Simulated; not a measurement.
A structure of (CaTiO3)4/(KNbO3)4 cubic perovskite (001) superlattice on CaTiO3 (CaTiO3 and KNbO3 held in this type, which need not be the stable form; untilted, as the cell's symmetry holds it, where a distortion can lie lower) off equilibrium:

```xyz
40
Lattice="3.8822 0.0000 0.0000 0.0000 3.8822 0.0000 0.0000 0.0000 32.2114" Properties=species:S:1:pos:R:3 pbc="T T T"
Ca     0.0000     0.0000     0.0000
O      1.9411     1.9411     0.0000
Ti     1.9411     1.9411     1.9411
O      1.9411     0.0000     1.9411
O      0.0000     1.9411     1.9411
Ca     0.0000     0.0000     3.8822
O      1.9411     1.9411     3.8822
Ti     1.9411     1.9411     5.8233
O      1.9411     0.0000     5.8233
O      0.0000     1.9411     5.8233
Ca     0.0000     0.0000     7.7644
O      1.9411     1.9411     7.7644
Ti     1.9411     1.9411     9.7055
O      1.9411     0.0000     9.7055
O      0.0000     1.9411     9.7055
Ca     0.0000     0.0000    11.6466
O      1.9411     1.9411    11.6466
Ti     1.9411     1.9411    13.5877
O      1.9411     0.0000    13.5877
O      0.0000     1.9411    13.5877
K      0.0000     0.0000    15.6009
O      1.9411     1.9411    15.6009
Nb     1.9411     1.9411    17.6863
O      1.9411     0.0000    17.6863
O      0.0000     1.9411    17.6863
K      0.0000     0.0000    19.7716
O      1.9411     1.9411    19.7716
Nb     1.9411     1.9411    21.8569
O      1.9411     0.0000    21.8569
O      0.0000     1.9411    21.8569
K      0.0000     0.0000    23.9422
O      1.9411     1.9411    23.9422
Nb     1.9411     1.9411    26.0275
O      1.9411     0.0000    26.0275
O      0.0000     1.9411    26.0275
K      0.0000     0.0000    28.1129
O      1.9411     1.9411    28.1129
Nb     1.9411     1.9411    30.1982
O      1.9411     0.0000    30.1982
O      0.0000     1.9411    30.1982
```

These are PBE (plane waves to 420 eV, PAW) values and carry that method's errors. No spin–orbit coupling; the runs are not spin-polarised. Its k-point mesh 10×10×1, Fermi–Dirac width 0.05 eV.

What forces act on the atoms (eV/Å, in the order given), and what is the pressure?


| atom | Fx | Fy | Fz |
|---|---|---|---|
| Ca1 | 0.000 | 0.000 | 0.621 |
| O2 | 0.000 | 0.000 | -1.083 |
| Ti3 | 0.000 | 0.000 | 1.595 |
| O4 | 0.000 | 0.000 | -0.464 |
| O5 | 0.000 | 0.000 | -0.464 |
| Ca6 | 0.000 | 0.000 | 0.487 |
| O7 | 0.000 | 0.000 | -1.029 |
| Ti8 | 0.000 | 0.000 | 1.251 |
| O9 | 0.000 | 0.000 | -0.353 |
| O10 | 0.000 | 0.000 | -0.353 |
| Ca11 | 0.000 | 0.000 | 0.453 |
| O12 | 0.000 | 0.000 | -0.993 |
| Ti13 | 0.000 | 0.000 | 1.251 |
| O14 | 0.000 | 0.000 | -0.355 |
| O15 | 0.000 | 0.000 | -0.355 |
| Ca16 | 0.000 | 0.000 | 0.585 |
| O17 | 0.000 | 0.000 | -0.906 |
| Ti18 | 0.000 | 0.000 | 1.790 |
| O19 | 0.000 | 0.000 | -0.919 |
| O20 | 0.000 | 0.000 | -0.919 |
| K21 | 0.000 | 0.000 | -0.157 |
| O22 | 0.000 | 0.000 | 1.401 |
| Nb23 | 0.000 | 0.000 | -1.500 |
| O24 | 0.000 | 0.000 | 0.264 |
| O25 | 0.000 | 0.000 | 0.264 |
| K26 | 0.000 | 0.000 | -0.162 |
| O27 | 0.000 | 0.000 | 1.007 |
| Nb28 | 0.000 | 0.000 | -1.311 |
| O29 | 0.000 | 0.000 | 0.250 |
| O30 | 0.000 | 0.000 | 0.250 |
| K31 | 0.000 | 0.000 | -0.171 |
| O32 | 0.000 | 0.000 | 0.979 |
| Nb33 | 0.000 | 0.000 | -1.439 |
| O34 | 0.000 | 0.000 | 0.293 |
| O35 | 0.000 | 0.000 | 0.293 |
| K36 | 0.000 | 0.000 | -0.305 |
| O37 | 0.000 | 0.000 | 1.033 |
| Nb38 | 0.000 | 0.000 | -2.715 |
| O39 | 0.000 | 0.000 | 0.942 |
| O40 | 0.000 | 0.000 | 0.942 |

Pressure: 5.13 GPa.
